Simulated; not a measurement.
# KF, response to strain

The reference is KF in the rock salt structure (space group Fm-3m, No. 225; a = 5.318 Å). Axes: x, y, z lie along the cube axes.

Strains are applied to the cell and any free atomic positions relax; under biaxial strain the out-of-plane vector relaxes too; under stress the whole cell relaxes.

The values are results of r2SCAN (PAW, spin-orbit coupling left out), not measurements.

Notes on the quantities. energy relative to the base: free energy F.

| case | energy relative to the base | shortest interatomic distance | electron mass | band gap |
|---|---|---|---|---|
| base | 0 meV/atom | 2.659 Å | 0.54 mₑ (at Γ) | 6.91 eV |
| biaxial strain +4.39 %, plane normal [111], relaxed out of plane | +10 meV/atom | 2.696 Å | 0.55 mₑ (at Γ) | 6.64 eV |
| isotropic strain −5.94 % | +84 meV/atom | 2.501 Å | 0.52 mₑ (at Γ) | 8.01 eV |
| isotropic strain −3.00 % | +19 meV/atom | 2.579 Å | ? | 7.43 eV |
| isotropic strain −2.09 % | +8.8 meV/atom | 2.604 Å | 0.54 mₑ (at Γ) | 7.27 eV |
| isotropic strain +4.05 % | ? | 2.767 Å | 0.56 mₑ (at Γ) | 6.31 eV |
| isotropic strain +4.79 % | +36 meV/atom | 2.787 Å | 0.56 mₑ (at Γ) | 6.21 eV |
| uniaxial strain ε_yy = −4.32 % | +10 meV/atom | 2.544 Å | 0.58 mₑ along y, 0.52 mₑ across (at Γ) | 7.07 eV |
| uniaxial strain ε_yy = +0.78 % | +0.3 meV/atom | 2.659 Å | 0.54 mₑ (at Γ) | 6.86 eV |
| uniaxial stress, 1 GPa compression along z | +0.7 meV/atom | 2.625 Å | 0.54 mₑ (at Γ) | ? |

What belongs in the blanks?


- isotropic strain −3.00 %, electron mass: 0.53 mₑ (at Γ)
- isotropic strain +4.05 %, energy relative to the base: +26 meV/atom
- uniaxial stress, 1 GPa compression along z, band gap: 6.94 eV

Effective masses come from finite differences of ±0.01 Å⁻¹. Gaps are Kohn–Sham eigenvalue differences; semilocal functionals usually give less than the measured gap. Stability under load was not tested beyond the relaxation.
